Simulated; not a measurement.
Starting structure for the (332) surface of bcc Li in its 1x1 cell, outermost plane spacing 0.73 Å in the ideal cut.

```xyz
15
Lattice="4.8613 0.0000 0.0000 0.0000 5.7004 0.0000 0.0000 0.0000 26.5000" Properties=species:S:1:pos:R:3 pbc="T T T"
Li     2.4307     1.5547     8.1199
Li     0.0000     3.1093     8.8528
Li     2.4307     4.6640     9.5856
Li     0.0000     0.5182    10.3185
Li     2.4307     2.0729    11.0514
Li     0.0000     3.6275    11.7843
Li     2.4307     5.1822    12.5171
Li     0.0000     1.0364    13.2500
Li     2.4307     2.5911    13.9829
Li     0.0000     4.1457    14.7157
Li     2.4307     0.0000    15.4486
Li     0.0000     1.5547    16.1815
Li     2.4307     3.1093    16.9144
Li     0.0000     4.6640    17.6472
Li     2.4307     0.5182    18.3801
```

Computed with PBE (plane waves to 420 eV, PAW).

Model: 15-atom slab, 10.3 Å thick at the start (thin: gaps and levels are the slab's own), 8x7x1 mesh, Fermi-Dirac 0.1 eV, dipole correction, all atoms relaxed; held to the start's symmetry, so lower structures may exist; no spin, no spin-orbit, no U.

**Question.** Which atoms move most when this structure relaxes, how far, and what energy is gained?

**Answer.** the energy falls by 0.12 eV. Moves over a fifth of the largest (Å, atoms counted from 1):

```tsv
atom	Δx	Δy	Δz
Li3	0.00	-0.17	0.30
Li13	0.00	0.17	-0.30
Li1	0.00	-0.31	0.09
Li15	0.00	0.31	-0.09
Li2	0.00	0.23	-0.12
Li14	0.00	-0.23	0.12
Li4	0.00	0.08	-0.15
Li12	0.00	-0.08	0.15
Li5	0.00	-0.14	-0.05
Li11	0.00	0.14	0.05
Li7	0.00	0.01	0.14
Li9	0.00	-0.01	-0.14
```

Path of the relaxation:

| step | E − E_final (eV) | largest force component (eV/Å) |
|---|---|---|
| 1 | 0.119 | 0.132 |
| 2 | 0.044 | 0.050 |
| 3 | 0.014 | 0.050 |
| 4 | 0.004 | 0.036 |
| 5 | 0.000 | 0.010 |
| 6 | 0.000 | 0.010 |
